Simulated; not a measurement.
```xyz
16
Lattice="4.3859 0.0000 0.0000 -2.1930 3.7983 0.0000 0.0000 -2.5323 28.7890" Properties=species:S:1:pos:R:3 pbc="T T T"
Ga     0.0000     0.0000     0.0135
Sb     0.0000     0.0000     2.7167
Ga     0.0000     5.0644     3.6198
Sb     0.0000     5.0644     6.3060
Ga     0.0000     2.5322     7.2058
Sb     0.0000     2.5322     9.8948
Ga     0.0000     0.0000    10.7953
Sb     0.0000     0.0000    13.4845
Ga     0.0000     5.0644    14.3846
Sb     0.0000     5.0644    17.0719
Ga     0.0000     2.5322    17.9761
Sb     0.0000     2.5321    20.6806
Ga     0.0000     5.0644    21.5874
Sb     0.0000     5.0644    24.2876
Ga     0.0000     2.5322    25.1945
Sb     0.0000     2.5321    27.8951
```

Calculation: PBE (plane waves to 420 eV, PAW). Spin–orbit coupling is left out; with elements this heavy it can move edges by tenths of an eV. Its k-point mesh 12×12×2, Fermi–Dirac width 0.01 eV.

**Question.** Which polytype is this, and how does it compare with the cubic form?

**Answer.** GaSb 24R (hcccchhh), stacking ACBACBCBCBACBABABACBACAC, hexagonality 50 %, space group R3m (a stacking that need not occur in nature); +6.5 meV/atom against 3C, layer spacing over a = 0.8205 (ideal 0.8165).
